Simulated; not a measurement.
## PbS (Cmcm, No. 63, 4 atoms in the cell; start mp-1018115; high-pressure phase, here relaxed at zero pressure): properties by level of theory

| level (code) | volume per atom (Å³/atom) | enthalpy of formation (eV/atom) |
|---|---|---|
| LDA | 24.25 | (withheld) |
| PBE | 27.52 | (withheld) |
| PBE-D4 | (withheld) | -0.570 |
| r²SCAN | 26.69 | -0.644 |
| r²SCAN-D4 | (withheld) | (withheld) |

Some entries are withheld; supply them.


- LDA, enthalpy of formation (eV/atom): -0.522
- PBE, enthalpy of formation (eV/atom): -0.510
- PBE-D4, volume per atom (Å³/atom): 25.54
- r²SCAN-D4, volume per atom (Å³/atom): 26.08
- r²SCAN-D4, enthalpy of formation (eV/atom): -0.658

Caveats: a distance lies near a switch of the dispersion term, which can move the cell (PBE-D4); the relaxation could not lower the start's symmetry, so the cell can be a saddle point above a distorted one (LDA, PBE, PBE-D4, r²SCAN, r²SCAN-D4). The program's density-functional and Hartree–Fock values are scalar-relativistic unless marked +SOC, with PAW data made under PBE.

A start named mp-… is a Materials Project structure, which need not be a measured phase.
